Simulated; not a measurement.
# What biaxial strain −2.08 %, plane normal [111], relaxed out of plane does to ZnS

The parent structure is ZnS in the zinc blende structure (space group F-43m, No. 216; a = 5.4434 Å). Axes: x, y, z lie along the cube axes.

The change: biaxial strain −2.08 %, plane normal [111], relaxed out of plane (Cartesian); in-plane vectors clamped, the third vector and the atoms free.

Computed with PBE (plane waves to 420 eV, PAW, no spin-orbit coupling). k-mesh 10×10×10 (Γ-centred); smearing 0.05 eV (Fermi–Dirac).

The volume per atom falls by 0.58 Å³ to 19.58 Å³ and the space group goes from F-43m (No. 216) to R3m (No. 160). The energy rises by 8.3 meV/atom and the pressure (mean of the normal stresses, compression positive) increases by 2.157 GPa to 2.16 GPa. The band gap grows by 0.038 eV, from 2.02 eV to 2.05 eV and the gap character remains direct at Γ. The electron mass changes from 0.17 mₑ (at Γ) to 0.16 mₑ out of plane, 0.18 mₑ in plane (at Γ) and the valence-band top at Γ (three highest levels, from the VBM) goes from 0.00, 0.00, 0.00 eV to 0.00, 0.00, -0.19 eV. The valley order (the lowest conduction-band minima on the path, energy above the VBM, named in the base's zone) goes from Γ 2.02 eV; L along ⟨111⟩ 3.26 eV; X along ⟨100⟩ 3.45 eV to Γ 2.05 eV; L along [1-11] 3.16 eV; X along [100] 3.27 eV; L along [111] 3.52 eV and the out-of-plane strain amounts to +1.28 %. The ratio −ε⊥/ε∥ comes out as 0.61 and the mean in-plane stress (compression positive) comes out as +3.2 GPa.

Final structure (turned so that z lies along the plane normal):

```
ZnS
1.0
    3.76903     0.00000     0.00000
    1.88452     3.26408     0.00000
    1.88452    -1.08803     3.18292
Zn S
1 1
Direct
  0.99600   0.00200   0.00600
  0.50400   0.24800   0.74400
```

Cost of the whole job for the changed cell (relaxation, final SCF and bands): roughly 27 core-seconds.

Masses are band curvatures over ±0.01 Å⁻¹ around the edge. Whether these cells are dynamically stable was not tested. k-point labels follow each cell's own Brillouin zone.

The program is an electronic-structure code.
